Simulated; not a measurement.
zinc blende HgTe, (111) cell, strained to CdSe (held in plane at the lattice of CdSe): strain -6.84 and -6.84 % in plane, +5.54 % along the normal after relaxing.

```xyz
6
Lattice="4.3813 0.0000 0.0000 -2.1906 3.7943 0.0000 0.0000 0.0000 12.1582" Properties=species:S:1:pos:R:3 pbc="T T T"
Hg     0.0000     0.0000     0.1152
Te     0.0000     0.0000     2.9244
Hg     0.0000     2.5295     4.1679
Te     0.0000     2.5295     6.9771
Hg     2.1906     1.2648     8.2206
Te     2.1906     1.2648    11.0298
```

Methods: PBE (plane waves to 420 eV, PAW); PBE with spin-orbit coupling (plane waves to 420 eV, PAW); HSE06 (plane waves to 420 eV, PAW); HSE06 with spin-orbit coupling (plane waves to 420 eV, PAW). Geometries and values that name no level are of the first. Values not marked SOC have no spin–orbit coupling. Its k-point mesh 9×9×3, Fermi–Dirac width 0.01 eV. HSE06 ran on meshes of its own (6×6×2); its edges and gaps are taken over the mesh and over extra points off it, mostly where PBE has its edges.

All levels ran on one geometry.

```csv
level,mesh,gap (eV),valence edge over the mean potential (eV),conduction edge (eV)
PBE,9×9×3,under 0.05,–,–
HSE06,6×6×2,[?],–,–
PBE+SOC,9×9×3,"closed, bands overlapping by 0.1",–,–
HSE06+SOC,6×6×2,[?],–,–
```

Question: Some entries are withheld; supply them.

Answer: 
- HSE06, gap (eV): under 0.05
- HSE06+SOC, gap (eV): under 0.05
